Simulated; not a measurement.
Functionals compared on the (100) surface of rock-salt TaC, V on all Ta sites of the second plane (bottom of the slab: a bare face, its two planes held), in the program (plane waves, PAW). The structure was relaxed with PBE; the other rows are single points on it. Cutoff 420 eV.

Set-up: 12 atoms, 11.0 Å thick at the start; mesh 12x12x1; 0.1 eV smearing; dipole correction on; 4 atoms held, the rest relaxed; held to the start's symmetry, so lower structures may exist; spin-polarised, no spin-orbit, no U. The starting moment vanished. In PBE it is, or lies within 0.01 eV a 1x1 cell of, the lowest of the 2 structures of its composition computed so far; larger cells were not tried. These notes are the PBE run's.

| functional | work function of the top face (eV) | magnetic moment of the cell (μB) | rough cost of the single point |
|---|---|---|---|
| PBE | 3.76 | 0.00 | – |
| RPBE | 3.58 | 0.00 | around 4 core-minutes (rough) |

The program is a quantum-chemistry and plane-wave code.
